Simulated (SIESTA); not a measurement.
A self-consistent single point of BaO (Fm-3m, 2 atoms in the cell) with SIESTA.

Computed with GGA PBEsol, numerical atomic orbitals DZP, PseudoDojo PBEsol standard norm-conserving potentials (rewritten from UPF to PSML) (SIESTA 5.4.2).

```yaml
crystal:
  lattice:
    - [0.00000, 2.77000, 2.77000]
    - [2.77000, 0.00000, 2.77000]
    - [2.77000, 2.77000, 0.00000]
  atoms:
    - { symbol: Ba, position: [0.00000, 0.00000, 0.00000] }
    - { symbol: O, position: [0.50000, 0.50000, 0.50000] }
```

Reference input (self-consistent single point, DFT, GGA PBE, numerical atomic orbitals DZP, PseudoDojo PBE standard norm-conserving potentials (rewritten from UPF to PSML)): XC.functional = GGA; XC.authors = PBE; potentials = PseudoDojo PBE standard; PAO.BasisSize = DZP; PAO.EnergyShift = 0.005 Ry; MeshCutoff = 300 Ry; kgrid.MonkhorstPack = 8 8 8; OccupationFunction = FD; ElectronicTemperature = 10 meV; MaxSCFIterations = 150; SCF.Mixer.Method = Pulay; SCF.Mixer.Weight = 0.25. This run's input differs from it in these lines:

```diff
@@ -1,2 +1,2 @@
-# files in the folder: Ba.psml O.psml (PseudoDojo PBE standard)
+# files in the folder: Ba.psml O.psml (PseudoDojo PBEsol standard)
 SystemName  BaO
@@ -23,3 +23,3 @@
 XC.functional                GGA
-XC.authors                   PBE
+XC.authors                   PBEsol
 PAO.BasisSize                DZP
```

Output (repeated stretches shortened):

```
        iscf     Eharris(eV)        E_KS(eV)     FreeEng(eV)     dDmax    Ef(eV) dHmax(eV)
   scf:    1    -1186.450345    -1206.025089    -1206.025089  1.291958 -6.826892 15.049698
   scf:    2    -1213.312441    -1210.584456    -1210.584456  0.646307 -7.614017  3.893501
   scf:    3    -1210.960988    -1210.925966    -1210.925966  0.310160 -6.201001  0.467400
   scf:    4    -1210.832863    -1210.907648    -1210.907648  0.161122 -6.516278  1.269381
   scf:    5    -1210.702390    -1210.815016    -1210.815016  0.076986 -6.467111  2.375667
   scf:    6    -1211.003530    -1210.940250    -1210.940250  0.141631 -6.528183  0.419588
   scf:    7    -1210.945219    -1210.944304    -1210.944304  0.033451 -6.537938  0.018220
   scf:    8    -1210.944311    -1210.944311    -1210.944311  0.001590 -6.538183  0.002970
mix: Pulay -- inversion failed, > SVD [rank/size] 4 / 7
   scf:    9    -1210.944310    -1210.944311    -1210.944311  0.000221 -6.537825  0.006037
mix: Pulay -- inversion failed, > SVD [rank/size] 4 / 7
   scf:   10    -1210.944312    -1210.944312    -1210.944312  0.000478 -6.537977  0.000079
mix: Pulay -- inversion failed, > SVD [rank/size] 4 / 7
   scf:   11    -1210.944312    -1210.944312    -1210.944312  0.000039 -6.538005  0.000511
SCF Convergence by DM+H criterion
max |DM_out - DM_in|         :     0.0000388384
max |H_out - H_in|      (eV) :     0.0005113006
SCF cycle converged after 11 iterations

Using DM_out to compute the final energy and forces

siesta: E_KS(eV) =            -1210.9443

siesta: E_KS - E_eggbox =     -1210.9443

siesta: Atomic forces (eV/Ang):
     1   -0.000000    0.000000   -0.000000
     2   -0.000000   -0.000000    0.000000
   Tot   -0.000000    0.000000    0.000000
   Max    0.000000
   Res    0.000000    sqrt( Sum f_i^2 / 3N )
   Max    0.000000    constrained

Stress tensor Voigt[x,y,z,yz,xz,xy] (kbar):        3.39        3.39        3.39       -0.03       -0.03       -0.03
(Free)E + p*V (eV/cell)    -1211.0342
Target enthalpy (eV/cell)    -1210.9443

siesta: Program's energy decomposition (eV):
siesta: FreeEng =     -1210.944312

   [... lines left out ...]
siesta: Cell volume =         42.507866 Ang**3
siesta:          -3.38910323         -3.38910323  kBar
   [... lines left out ...]
               2s      2s      2py     2pz     2px     2py     2pz     2px
               3Pdxy   3Pdyz   3Pdz2   3Pdxz   3Pdx2-y2
   2  7.217   1.924  -0.099   2.443   2.443   2.443  -0.647  -0.647  -0.647
              0.001   0.001   0.002   0.001   0.002

mulliken: Qtot =       16.000

Mulliken Atomic Populations:
Atom #   charge [q] valence [e]  Species
     1     1.217249    8.782751  Ba
     2    -1.217249    7.217249  O
 Total    -0.000000
```

The run converged in 11 iterations. Against the reference run the pressure goes from 2.29 to -0.34 GPa and the gap on the mesh goes from 2.719 to 2.536 eV.

The starting cell has typed, rounded lattice constants, without a prior relaxation at this level. Values carry the incompleteness of an atom-centred basis. The basis of the alkali or alkaline-earth atoms may lack their empty d shell, which can raise the gap.
